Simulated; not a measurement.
Base system: Pd in the fcc (Cu type) structure (space group Fm-3m, No. 225; relaxed with 0.1 eV smearing).

```
CELL_PARAMETERS angstrom
      0.00000     1.97275     1.97275
      1.97275     0.00000     1.97275
      1.97275     1.97275     0.00000
ATOMIC_POSITIONS crystal
  Pd 0.00000 0.00000 0.00000
```

Cartesian axes are those of the cell as printed.

The values are results of Kohn–Sham DFT with the PBE functional, run with PAW and 420 eV plane waves, without spin-orbit coupling, not measurements.

One thing is altered: biaxial strain +2.08 %, plane normal [111], relaxed out of plane (Cartesian); in-plane vectors clamped, the third vector and the atoms free.

### Question
How does this affect the out-of-plane strain?

### Answer
The out-of-plane strain amounts to -1.82 %.

### Question
What does the calculation give for the in-plane stress after the change?

### Answer
The mean in-plane stress (compression positive) amounts to -5.0 GPa.

Whether these cells are dynamically stable was not tested. The final runs are not spin-polarised. Pd lies near a magnetic instability that expansion can trigger; it was not tested.
